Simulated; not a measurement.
The reference is a 16-atom supercell of GaSe in the beta-GaS type structure (space group P6_3/mmc, No. 194; a = 3.705 Å, c = 15.508 Å; layered, stacked along the Cartesian z axis) at its relaxed geometry.

Computed with Kohn–Sham DFT with the PBEsol-D3(BJ) functional, run with PAW and 420 eV plane waves, spin-orbit coupling left out, earlier PAW set.

Base values:

| Item | Value |
|---|---|
| Pressure | 0.0 GPa |

It is then changed as follows: a neutral O on a Se site, atoms relaxed at fixed cell, starting from a slightly rattled geometry.

Question: What does the calculation give for the pressure, largest displacement of a host atom from its site in the perfect cell and shift of the substituted atom off its lattice site after the change?

Answer: The pressure goes from zero to -2.1 GPa; the largest displacement of a host atom from its site in the perfect cell amounts to 0.29 Å; the shift of the substituted atom off its lattice site is 0.58 Å.

The cell is small, so the values are those of an ordered compound at a high defect concentration; dilute-limit values will differ. Seeded moments were not kept for O on a Se site. The defect cell is spin-polarised and ends with 0.0 μB.
